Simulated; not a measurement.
How a calculation on Mo₃TlTe₃ (P6_3/m, 14 atoms in the cell) responds to its settings

```cif
data_Mo6Te6Tl2
_chemical_formula_sum 'Mo6 Tl2 Te6'
_space_group_name_H-M_alt 'P 1'
_space_group_IT_number 1
_cell_length_a 9.42800
_cell_length_b 9.42800
_cell_length_c 4.58300
_cell_angle_alpha 90.000
_cell_angle_beta 90.000
_cell_angle_gamma 120.000
loop_
_space_group_symop_operation_xyz
  'x, y, z'
loop_
_atom_site_label
_atom_site_type_symbol
_atom_site_fract_x
_atom_site_fract_y
_atom_site_fract_z
_atom_site_occupancy
Mo1 Mo 0.17600 0.13800 0.25000 1
Mo2 Mo 0.03800 0.17600 0.75000 1
Mo3 Mo 0.86200 0.03800 0.25000 1
Mo4 Mo 0.82400 0.86200 0.75000 1
Mo5 Mo 0.96200 0.82400 0.25000 1
Mo6 Mo 0.13800 0.96200 0.75000 1
Tl1 Tl 0.66667 0.33333 0.25000 1
Tl2 Tl 0.33333 0.66667 0.75000 1
Te1 Te 0.06800 0.36900 0.25000 1
Te2 Te 0.69900 0.06800 0.75000 1
Te3 Te 0.63100 0.69900 0.25000 1
Te4 Te 0.93200 0.63100 0.75000 1
Te5 Te 0.30100 0.93200 0.25000 1
Te6 Te 0.36900 0.30100 0.75000 1
```

Base run A: r2SCAN, default PAW files made with PBE run with an electronic-structure code, self-consistent single point.

Its settings: basis.ecutwfc = 500 eV; kpoints.mp_grid.grid = 3 3 5; hamiltonian.xc = r2scan; hamiltonian.pseudopotentials = {kind: paw} (the program's default PAW files); scf.occupations.method = gaussian; scf.occupations.width = 0.2 eV.

The starting cell comes from a database of published, mostly measured structures (it also holds non-ambient and calculated ones), without a prior relaxation at this level. Spin polarisation is off. On this 3 × 3 × 5 mesh the levels show a gap of 0.77 eV, which is an artefact: the screw axis joins the bands in pairs at the zone boundary along c, and with an odd number of filled bands (206 electrons) the crystal is a metal at this level. The mesh has no points on that boundary, so the small differences between Gaussian smearing and tetrahedra below hold for this mesh only and don't show that either is converged. In the base run, with a pressure of about 4 GPa the cell is away from its equilibrium volume at this level. The program's pressure includes its estimate of the finite-basis (Pulay) stress.

ΔF is the free energy per atom less that of run A. 

```tsv
run	scf.occupations.width, scf.occupations.method	ΔF (meV/atom)	pressure (GPa)	largest force (eV/Å)	TS (meV/atom)
A	0.2 eV, gaussian	0.00	3.94	0.636	0.1
B	0.3 eV, gaussian	-0.26	3.94	0.634	1.6
C	0.3 eV, fermi_dirac	-22.7	4.22	0.647	81.4
D	default, tetrahedron	0.01	3.93	0.636	0.0
```

Run C against A: The free energy drops by 22.7 meV/atom, the pressure goes from 3.94 to 4.22 GPa and the largest force goes from 0.636 to 0.647 eV/Å.

Run B against A: The free energy is nearly the same (within 1 meV/atom), the pressure stays at 3.94 GPa and the largest force moves little (0.636 to 0.634 eV/Å).

Run D against A: The free energy stays essentially unchanged (within 1 meV/atom), the pressure hardly changes (3.94 to 3.93 GPa) and the largest force stays at 0.636 eV/Å.

Keys are those of the program.
